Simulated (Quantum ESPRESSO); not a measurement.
# A self-consistent single point of PbSO₄ (Pnma, 24 atoms in the cell) with Quantum ESPRESSO

Computed with PBEsol, GBRV 1.5 ultrasoft (PBESOL) pseudopotentials (plane waves; Quantum ESPRESSO 7.5).

This input was run:

```fortran
&control
    calculation = 'scf'
    outdir = './tmp'
    pseudo_dir = './'
    tprnfor = .true.
    tstress = .true.
/
&system
    ibrav = 8
    celldm(1) = 24.7233152344
    celldm(2) = 0.414361521408
    celldm(3) = 0.431869183059
    nat = 24
    ntyp = 3
    ecutwfc = 40
    ecutrho = 200
    occupations = 'fixed'
    nbnd = 92
/
&electrons
    conv_thr = 1.0e-11
/
ATOMIC_SPECIES
Pb   207.2000  pb_pbesol_v1.uspp.F.UPF
S     32.0600  s_pbesol_v1.4.uspp.F.UPF
O     15.9990  o_pbesol_v1.2.uspp.F.UPF
ATOMIC_POSITIONS crystal
Pb    0.6268700000    0.2500000000    0.4050800000
Pb    0.3731300000    0.7500000000    0.5949200000
Pb    0.8731300000    0.7500000000    0.9050800000
Pb    0.1268700000    0.2500000000    0.0949200000
S     0.8791600000    0.2500000000    0.2718700000
S     0.1208400000    0.7500000000    0.7281300000
S     0.6208400000    0.7500000000    0.7718700000
S     0.3791600000    0.2500000000    0.2281300000
O     0.4472100000    0.0233200000    0.2635600000
O     0.5527900000    0.9766800000    0.7364400000
O     0.0527900000    0.9766800000    0.7635600000
O     0.9472100000    0.0233200000    0.2364400000
O     0.9472100000    0.4766800000    0.2364400000
O     0.0527900000    0.5233200000    0.7635600000
O     0.5527900000    0.5233200000    0.7364400000
O     0.4472100000    0.4766800000    0.2635600000
O     0.8315700000    0.2500000000    0.5129800000
O     0.1684300000    0.7500000000    0.4870200000
O     0.6684300000    0.7500000000    0.0129800000
O     0.3315700000    0.2500000000    0.9870200000
O     0.2963500000    0.2500000000    0.4171300000
O     0.7036500000    0.7500000000    0.5828700000
O     0.2036500000    0.7500000000    0.9171300000
O     0.7963500000    0.2500000000    0.0828700000
K_POINTS automatic
1 4 4  0 0 0
```

The program printed (abridged):

```
     G-vector sticks info
     --------------------
     sticks:   dense  smooth     PW     G-vecs:    dense   smooth      PW
     Sum        4029    3227    915               129045    92473   14029

     bravais-lattice index     =            8
     lattice parameter (alat)  =      24.7233  a.u.
     unit-cell volume          =    2704.2806 (a.u.)^3
     number of atoms/cell      =           24
     number of atomic types    =            3
     number of electrons       =       176.00
     number of Kohn-Sham states=           92
     kinetic-energy cutoff     =      40.0000  Ry
     charge density cutoff     =     200.0000  Ry
     scf convergence threshold =      1.0E-11
     mixing beta               =       0.7000
     number of iterations used =            8  plain     mixing
     Exchange-correlation= SLA  PW   PSX  PSC
                           (   1   4  10   8   0   0   0)

     crystal axes: (cart. coord. in units of alat)
               a(1) = (   1.000000   0.000000   0.000000 )
               a(2) = (   0.000000   0.414362   0.000000 )
               a(3) = (   0.000000   0.000000   0.431869 )

     reciprocal axes: (cart. coord. in units 2 pi/alat)
               b(1) = (  1.000000  0.000000  0.000000 )
               b(2) = (  0.000000  2.413352  0.000000 )
               b(3) = (  0.000000  0.000000  2.315516 )

     ./pb_pbesol_v1.uspp.F.UPF
     Pseudo is Ultrasoft + core correction, Zval = 14.0
     Using radial grid of  899 points,  6 beta functions with:
     Q(r) pseudized with  6 coefficients,  rinner =    1.000   1.000   1.000
                                                       1.000   1.000

     ./s_pbesol_v1.4.uspp.F.UPF
     Pseudo is Ultrasoft + core correction, Zval =  6.0
     Using radial grid of  907 points,  6 beta functions with:
     Q(r) pseudized with  8 coefficients,  rinner =    1.300   1.300   1.300
   [... lines left out ...]
        23        O      tau(  23) = (   0.2036500   0.3107711   0.3960802  )
        24        O      tau(  24) = (   0.7963500   0.1035904   0.0357890  )

     number of k points=     9
                       cart. coord. in units 2pi/alat
        k(    1) = (   0.0000000   0.0000000   0.0000000), wk =   0.1250000
        k(    2) = (   0.0000000   0.0000000   0.5788790), wk =   0.2500000
        k(    3) = (   0.0000000   0.0000000  -1.1577580), wk =   0.1250000
        k(    4) = (   0.0000000   0.6033379   0.0000000), wk =   0.2500000
        k(    5) = (   0.0000000   0.6033379   0.5788790), wk =   0.5000000
        k(    6) = (   0.0000000   0.6033379  -1.1577580), wk =   0.2500000
        k(    7) = (   0.0000000  -1.2066758   0.0000000), wk =   0.1250000
        k(    8) = (   0.0000000  -1.2066758   0.5788790), wk =   0.2500000
        k(    9) = (   0.0000000  -1.2066758  -1.1577580), wk =   0.1250000

     Dense  grid:   129045 G-vectors     FFT dimensions: ( 120,  48,  50)

     Smooth grid:    92473 G-vectors     FFT dimensions: ( 100,  48,  48)

     Initial potential from superposition of free atoms

     starting charge     175.9914, renormalised to     176.0000

     negative rho (up, down):  6.344E-02 0.000E+00
     Self-consistent Calculation

     iteration #  1     ecut=    40.00 Ry     beta= 0.70
     Davidson diagonalization with overlap
     ethr =  1.00E-02,  avg # of iterations =  2.0

     negative rho (up, down):  5.502E-02 0.000E+00

     total energy              =   -1264.31480480 Ry
     estimated scf accuracy    <       6.17661821 Ry

     iteration #  2     ecut=    40.00 Ry     beta= 0.70
     Davidson diagonalization with overlap
     ethr =  3.51E-03,  avg # of iterations =  3.0

     negative rho (up, down):  5.707E-02 0.000E+00

     total energy              =   -1266.33171041 Ry
     estimated scf accuracy    <       6.93737274 Ry

     iteration #  3     ecut=    40.00 Ry     beta= 0.70
     Davidson diagonalization with overlap
     ethr =  3.51E-03,  avg # of iterations =  2.0

     negative rho (up, down):  5.652E-02 0.000E+00

     total energy              =   -1267.20993050 Ry
     estimated scf accuracy    <       0.24304335 Ry

   [... 14 blocks of this kind left out ...]

     iteration # 18     ecut=    40.00 Ry     beta= 0.70
     Davidson diagonalization with overlap
     ethr =  1.00E-13,  avg # of iterations =  1.7

     negative rho (up, down):  5.650E-02 0.000E+00

     total energy              =   -1267.42052225 Ry
     estimated scf accuracy    <          1.5E-11 Ry

     iteration # 19     ecut=    40.00 Ry     beta= 0.70
     Davidson diagonalization with overlap
     ethr =  1.00E-13,  avg # of iterations =  1.0

     negative rho (up, down):  5.650E-02 0.000E+00
     End of self-consistent calculation

          k = 0.0000 0.0000 0.0000 ( 11509 PWs)   bands (ev):

   -18.7140 -18.6828 -18.6696 -18.6469 -14.7496 -14.7477 -14.7347 -14.6843
   -14.6299 -14.6290 -14.5210 -14.5204 -14.4999 -14.4907 -14.4372 -14.4242
   -11.8672 -11.8642 -11.8638 -11.8633 -11.8599 -11.8577 -11.8247 -11.8241
   -11.8182 -11.8162 -11.8084 -11.8040 -11.8009 -11.7908 -11.7885 -11.7752
   -11.7735 -11.7664 -11.7651 -11.7532  -5.5791  -5.1692  -5.0855  -4.6898
    -3.3526  -2.9178  -2.6724  -2.4172  -2.2360  -2.1375  -2.1045  -2.0443
    -2.0269  -2.0190  -1.9225  -1.8734  -1.8191  -1.7872  -1.5061  -1.2287
     0.3595   0.3790   0.5287   0.5679   0.6280   0.8088   0.9139   0.9176
     1.0621   1.2972   1.3992   1.5203   1.6409   1.6706   1.6709   1.7595
     1.8368   2.2339   2.3547   2.4468   2.9571   3.0504   3.0765   3.0851
     3.1797   3.1876   3.2373   3.2838   3.3379   3.3493   3.4681   3.6456
     7.7511   7.9284   8.3779   8.5268

          k = 0.0000 0.0000 0.5789 ( 11565 PWs)   bands (ev):

   -18.7017 -18.6783 -18.6684 -18.6537 -14.7553 -14.7523 -14.7250 -14.6886
   -14.6185 -14.6177 -14.5340 -14.5334 -14.5015 -14.4915 -14.4578 -14.4413
   -11.8658 -11.8639 -11.8637 -11.8610 -11.8605 -11.8573 -11.8239 -11.8236
   -11.8179 -11.8173 -11.8036 -11.8008 -11.7964 -11.7896 -11.7881 -11.7801
   -11.7707 -11.7658 -11.7655 -11.7556  -5.4578  -5.1394  -4.9911  -4.7110
    -3.3583  -3.0413  -2.6846  -2.4589  -2.1276  -2.0986  -2.0781  -2.0648
    -1.9756  -1.9395  -1.9260  -1.8732  -1.8454  -1.7544  -1.6005  -1.4273
     0.3228   0.3300   0.6009   0.6069   0.6397   0.7910   0.8472   0.9886
     1.0668   1.2056   1.4157   1.4945   1.6991   1.7040   1.7351   1.8306
     1.8345   2.1437   2.3391   2.3900   3.0164   3.0422   3.0500   3.0579
     3.0850   3.1475   3.1815   3.2219   3.2479   3.3526   3.4714   3.5790
     7.4250   7.5289   8.1955   8.5151

   [... 7 blocks of this kind left out ...]

     highest occupied, lowest unoccupied level (ev):     3.6456    7.2373

!    total energy              =   -1267.42052225 Ry
     estimated scf accuracy    <          3.8E-12 Ry

   [... lines left out ...]
     atom   13 type  3   force =    -0.02006008   -0.02786736   -0.00476002
     atom   14 type  3   force =     0.02006008    0.02786736    0.00476002
     atom   15 type  3   force =     0.02006008    0.02786736   -0.00476002
     atom   16 type  3   force =    -0.02006008   -0.02786736    0.00476002
     atom   17 type  3   force =     0.01126189   -0.00000000   -0.03468430
     atom   18 type  3   force =    -0.01126189    0.00000000    0.03468430
     atom   19 type  3   force =    -0.01126189    0.00000000   -0.03468430
     atom   20 type  3   force =     0.01126189    0.00000000    0.03468430
     atom   21 type  3   force =     0.02861255   -0.00000000   -0.02878031
     atom   22 type  3   force =    -0.02861255    0.00000000    0.02878031
     atom   23 type  3   force =    -0.02861255    0.00000000   -0.02878031
     atom   24 type  3   force =     0.02861255    0.00000000    0.02878031

     Total force =     0.149065     Total SCF correction =     0.000006

     negative rho (up, down):  5.650E-02 0.000E+00
          total   stress  (Ry/bohr**3)                   (kbar)     P=      -67.62
  -0.00051213   0.00000000   0.00000000          -75.34        0.00        0.00
   0.00000000  -0.00042147   0.00000000            0.00      -62.00        0.00
   0.00000000   0.00000000  -0.00044535            0.00        0.00      -65.51

   JOB DONE.
```

The run converged in 19 iterations.

The starting cell comes from a database of computed structures (which also holds hypothetical and non-ambient phases and stackings), without a prior relaxation at this level. It is not anglesite, the ordinary form of PbSO₄, which is also Pnma with 24 atoms in the cell but is denser and has quite different axes. Its lattice was rescaled by a random factor within 2.5 % of one. Spin-orbit coupling is off. With a pressure of about -7 GPa the cell is away from its equilibrium volume at this level. Forces in this geometry exceed 1 eV/Å.

Cost on one core of a shared machine: roughly 8 min.
